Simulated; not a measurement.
The parent structure is TaN in the rock salt structure (space group Fm-3m, No. 225; a = 4.4170 Å). Axes: x, y, z lie along the cube axes.

Level of theory: plane-wave PAW DFT at the PBE level (unnamed code 420 eV), no spin-orbit coupling.

For the base:

The pressure is 0.0 GPa and the band gap is zero.

Now apply this change: uniaxial strain ε_xx = +2.20 %, all other strain components held at zero, atoms relaxed at fixed cell.

Predict the new pressure, energy relative to the base and band gap.

The pressure (mean of the normal stresses, compression positive) goes from zero to -6.5 GPa; the energy increases by 10 meV/atom; the band gap stays zero.

Without a gap, meshes like the base's 18×18×18 leave anisotropic stresses uncertain by several tenths of a GPa, and small strain energies with them. No phonon test of stability was made. All final runs are without spin polarisation. This is not the structure that TaN has at room temperature and ambient pressure.
